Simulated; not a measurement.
**CsPbCl3: response to strain**

Start from CsPbCl₃ in the cubic perovskite structure (space group Pm-3m, No. 221).

```
CELL_PARAMETERS angstrom
      5.52086     0.00000     0.00000
      0.00000     5.52086     0.00000
      0.00000     0.00000     5.52086
ATOMIC_POSITIONS crystal
  Cs 0.00000 0.00000 0.00000
  Pb 0.50000 0.50000 0.50000
  Cl 0.50000 0.00000 0.50000
  Cl 0.00000 0.50000 0.50000
  Cl 0.50000 0.50000 0.00000
```

Cartesian axes are those of the cell as printed.

Strains are applied to the cell and any free atomic positions relax; under biaxial strain the out-of-plane vector relaxes too.

Method: LDA, PAW, cutoff 420 eV, scalar-relativistic without spin-orbit coupling.

Notes on the quantities. energy relative to the base: free energy F.

| change | volume per atom | energy relative to the base | hole mass |
|---|---|---|---|
| base | 33.65 Å³ | 0 meV/atom | 0.14 mₑ (at R) |
| biaxial strain +0.60 %, plane normal [001], relaxed out of plane | 34.01 Å³ | +0.6 meV/atom | – |
| biaxial strain +1.20 %, plane normal [001], relaxed out of plane | 34.37 Å³ | +2.2 meV/atom | 0.15 mₑ out of plane, 0.16 mₑ in plane (at R) |
| biaxial strain +1.80 %, plane normal [001], relaxed out of plane | 34.73 Å³ | +4.9 meV/atom | 0.15 mₑ out of plane, 0.17 mₑ in plane (at R) |
| biaxial strain +2.40 %, plane normal [001], relaxed out of plane | 35.09 Å³ | +8.6 meV/atom | 0.15 mₑ out of plane, 0.18 mₑ in plane (at R) |
| biaxial strain +3.00 %, plane normal [001], relaxed out of plane | ? | ? | 0.15 mₑ out of plane, 0.18 mₑ in plane (at R) |

Problem. Complete the table.

Solution. 
- biaxial strain +3.00 %, plane normal [001], relaxed out of plane, volume per atom: 35.45 Å³
- biaxial strain +3.00 %, plane normal [001], relaxed out of plane, energy relative to the base: +13 meV/atom

Spin-orbit coupling, missing from the scalar runs, can matter with Pb. The levels and masses belong to the bands next to the band gap. Masses are band curvatures over ±0.01 Å⁻¹ around the edge. Whether these cells are dynamically stable was not tested. Many cubic perovskites are stable only at high temperature; tilts and polar distortions were not tested. This is not the structure that CsPbCl3 has at room temperature and ambient pressure.
